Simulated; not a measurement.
## PBE against r2SCAN: HfO2, x(Zr) = 0.75, 12 atoms, Pm-3m

The parent structure is HfO2 in the fluorite structure (space group Fm-3m, No. 225; a = 5.0976 Å).

(Cell as relaxed with PBE.)

Levels (PAW): PBE (420 eV, no SOC); r2SCAN (500 eV, no spin-orbit coupling).

Each level relaxes its own structure.

```json
[
 {"base": "volume per atom", "PBE": "11.04 Å³", "r2SCAN": "10.79 Å³"},
 {"base": "lattice parameter a", "PBE": "5.098 Å", "r2SCAN": "5.058 Å"},
 {"base": "band gap", "PBE": "3.75 eV", "r2SCAN": "4.30 eV"}
]
```

Modification: Zr replaces 75.0 % of the Hf, ordered in a cell of 12 atoms (starting symmetry Pm-3m) and fully relaxed.

| quantity | PBE | r2SCAN |
|---|---|---|
| band gap | 3.32 eV | … |
| valence-band top at Γ (three highest levels, from the VBM) | 0.00, -0.08, -0.08 eV | … |
| volume per atom | 11.13 Å³ | … |
| gap character (in this cell's own zone, which can be folded) | direct at Γ | … |

Question: Given the PBE results, estimate those of r2SCAN.

Answer: 
- band gap, r2SCAN: 3.88 eV
- valence-band top at Γ (three highest levels, from the VBM), r2SCAN: 0.00, -0.09, -0.09 eV
- volume per atom, r2SCAN: 10.94 Å³
- gap character (in this cell's own zone, which can be folded), r2SCAN: direct at Γ

PBE's band gap lies 0.56 eV below r2SCAN's; PBE's volume per atom lies 0.19 Å³ above r2SCAN's (1.8 %); the two agree on the gap character. Neither level is exact; r2SCAN is the comparison here, not a measurement.

These are small ordered cells, not random alloys; other orderings at the same x differ. Spin-orbit coupling, missing from the scalar runs, can matter with Hf. No phonon test of stability was made. This is not the structure that HfO2 has at room temperature and ambient pressure. This is not the structure that ZrO2 has at room temperature and ambient pressure. Labels are those of the standard path for the cell's own space group.
